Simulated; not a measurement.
Start of a relaxation of (CdS)9/(CdSe)1 wurtzite (11-20) superlattice on CdSe:

```xyz
40
Lattice="7.5910 0.0000 0.0000 0.0000 7.1544 0.0000 0.0000 0.0000 20.5150" Properties=species:S:1:pos:R:3 pbc="T T T"
Cd     0.0000     0.0000     0.0000
S      0.0000     2.6901     0.0000
Cd     5.0606     3.5772     0.0000
S      5.0606     6.2673     0.0000
Cd     3.7955     0.0000     2.0359
S      3.7955     2.6901     2.0359
Cd     1.2652     3.5772     2.0359
S      1.2652     6.2673     2.0359
Cd     0.0000     0.0000     4.0719
S      0.0000     2.6901     4.0719
Cd     5.0606     3.5772     4.0719
S      5.0606     6.2673     4.0719
Cd     3.7955     0.0000     6.1078
S      3.7955     2.6901     6.1078
Cd     1.2652     3.5772     6.1078
S      1.2652     6.2673     6.1078
Cd     0.0000     0.0000     8.1437
S      0.0000     2.6901     8.1437
Cd     5.0606     3.5772     8.1437
S      5.0606     6.2673     8.1437
Cd     3.7955     0.0000    10.1796
S      3.7955     2.6901    10.1796
Cd     1.2652     3.5772    10.1796
S      1.2652     6.2673    10.1796
Cd     0.0000     0.0000    12.2156
S      0.0000     2.6901    12.2156
Cd     5.0606     3.5772    12.2156
S      5.0606     6.2673    12.2156
Cd     3.7955     0.0000    14.2515
S      3.7955     2.6901    14.2515
Cd     1.2652     3.5772    14.2515
S      1.2652     6.2673    14.2515
Cd     0.0000     0.0000    16.2874
S      0.0000     2.6901    16.2874
Cd     5.0606     3.5772    16.2874
S      5.0606     6.2673    16.2874
Cd     3.7955     0.0000    18.4012
Se     3.7955     2.6901    18.4012
Cd     1.2652     3.5772    18.4012
Se     1.2652     6.2673    18.4012
```

These are PBE (plane waves to 420 eV, PAW) values and carry that method's errors. Scalar-relativistic, without spin–orbit coupling. Its k-point mesh 3×4×1, Fermi–Dirac width 0.01 eV.

Held fixed: cell quantities a, b, angles; free forces relaxed under 0.02 eV/Å.

**Question.** What does it relax into, and how much energy is released?

**Answer.** The energy falls by 0.353 eV, and the end has space group Pmc2_1, which the start had and the run cannot lower.

```xyz
40
Lattice="7.5910 0.0000 0.0000 0.0000 7.1544 0.0000 0.0000 0.0000 20.2944" Properties=species:S:1:pos:R:3 pbc="T T T"
Cd    -0.0273     0.0362     0.0331
S     -0.0733     2.6577     0.0087
Cd     5.0880     3.6134     0.0331
S      5.1340     6.2349     0.0087
Cd     3.7791     0.0358     2.0079
S      3.7249     2.6697     2.0270
Cd     1.2816     3.6131     2.0079
S      1.3357     6.2469     2.0270
Cd    -0.0112     0.0356     4.0361
S     -0.0697     2.6734     4.0240
Cd     5.0718     3.6129     4.0361
S      5.1304     6.2506     4.0240
Cd     3.7888     0.0325     6.0408
S      3.7228     2.6713     6.0445
Cd     1.2719     3.6097     6.0408
S      1.3378     6.2485     6.0445
Cd    -0.0079     0.0336     8.0561
S     -0.0724     2.6717     8.0561
Cd     5.0685     3.6108     8.0561
S      5.1330     6.2489     8.0561
Cd     3.7888     0.0325    10.0715
S      3.7228     2.6713    10.0678
Cd     1.2719     3.6097    10.0715
S      1.3378     6.2485    10.0678
Cd    -0.0112     0.0356    12.0762
S     -0.0697     2.6734    12.0883
Cd     5.0718     3.6129    12.0762
S      5.1304     6.2506    12.0883
Cd     3.7791     0.0358    14.1044
S      3.7249     2.6697    14.0853
Cd     1.2816     3.6131    14.1044
S      1.3357     6.2469    14.0853
Cd    -0.0273     0.0362    16.0792
S     -0.0733     2.6577    16.1036
Cd     5.0880     3.6134    16.0792
S      5.1340     6.2349    16.1036
Cd     3.8852    -0.0741    18.2033
Se     3.7525     2.6451    18.2033
Cd     1.1754     3.5031    18.2033
Se     1.3081     6.2223    18.2033
```
